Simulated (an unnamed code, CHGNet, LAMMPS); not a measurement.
Equilibrium lattice constant a of L1₀ (CuAu-type) CoPt: levels of theory against measurement

Reference value: 2.694 Å (measured, temperature not stated, no zero-point or thermal correction, P4/mmm two-atom cell, a_fct/√2; as tabulated in Karoui et al. (2013), arXiv:1204.5845).

```csv
level (code),value (Å)
Lennard-Jones jacobson2022 (LAMMPS),2.734
CHGNet 0.3.0,2.700
LDA (unnamed code),2.638
PBE (unnamed code),2.694
PBEsol (unnamed code),…
PBE-D3(BJ) (unnamed code),2.668
PBEsol-D3(BJ) (unnamed code),…
r²SCAN+rVV10 (unnamed code),2.668
```

Question: Some entries are withheld; supply them.

Answer: 
- PBEsol (unnamed code), value (Å): 2.658
- PBEsol-D3(BJ) (unnamed code), value (Å): 2.636

Differences against the reference: Lennard-Jones jacobson2022 +1.48 %, CHGNet 0.3.0 +0.22 %, LDA -2.08 %, PBE 0.00 %, PBEsol -1.34 %, PBE-D3(BJ) -0.97 %, PBEsol-D3(BJ) -2.15 %, r²SCAN+rVV10 -0.97 %.

Leaving aside Lennard-Jones jacobson2022 (doubt noted below): The reference's temperature isn't stated, so close values are not ranked against it. Off by more than 1.25 %, or 1.75 % on the side where a correction would as a rule narrow the miss (bounds picked here): PBEsol-D3(BJ) (-2.15 %), LDA (-2.08 %).

The reference isn't brought to a static lattice, while the calculations are for one, so the differences are not the levels' errors alone. Spin-polarised runs: LDA (parallel moments), PBE (parallel moments), PBEsol (parallel moments), PBE-D3(BJ) (parallel moments), PBEsol-D3(BJ) (parallel moments), r²SCAN+rVV10 (parallel moments). Density-functional levels without +SOC have no spin–orbit coupling. Lennard-Jones jacobson2022: the pair parameters belong to the elements and are mixed by rule. Lennard-Jones jacobson2022: symmetry was kept in the relaxation, so stability against distortions that lower it was not tested. The density-functional levels share a 20×20×16 k mesh; the cutoff is 500 eV for r²SCAN+rVV10 and 520 eV for the others. The unnamed code's density-functional and Hartree–Fock values are scalar-relativistic unless marked +SOC, with PAW data made under PBE.

Empirical potentials (Lennard-Jones jacobson2022) are fitted to chosen data: where that held the value shown, agreement is built in, and what lay outside the fit can be far off. Machine-learned potentials (CHGNet 0.3.0) are trained on DFT data: a solid inside that data is no test of them.

Differences are worked out from the printed values.
